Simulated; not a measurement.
Data:

```yaml
crystal:
  lattice:
    - [0.01280, 2.57448, 2.57448]
    - [2.57448, 0.01280, 2.57448]
    - [2.57448, 2.57448, 0.01280]
  atoms:
    - { symbol: Be, position: [0.00029, 0.00029, 0.00029] }
    - { symbol: Se, position: [0.24971, 0.24971, 0.24971] }
```

Computed with PBEsol with spin-orbit coupling, rigid bands (plane waves, PAW). Condition of this run: uniaxial stress along [111] of -1 GPa (compression positive) (the target of the relaxation). Geometry: cell and atoms relaxed with PBEsol, then loaded as said.

### Question
What conductivity effective mass do dilute holes have at 300 K, taken from the direction-averaged conductivity, and along which direction are they heaviest?

### Answer
0.57 mₑ from the average. The stress makes the holes anisotropic: they are heavier along [111] than across it.

### Question
Predict the electron conductivity mass (n e² τ/σ) at 300 K, again from the direction-averaged conductivity.

### Answer
0.35 mₑ; the electrons stay nearly isotropic.

### Question
And the band gap?

### Answer
2.31 eV at this level; semilocal functionals usually fall short of the measured gap.

Rigid bands, one relaxation time for all states, no polarons.
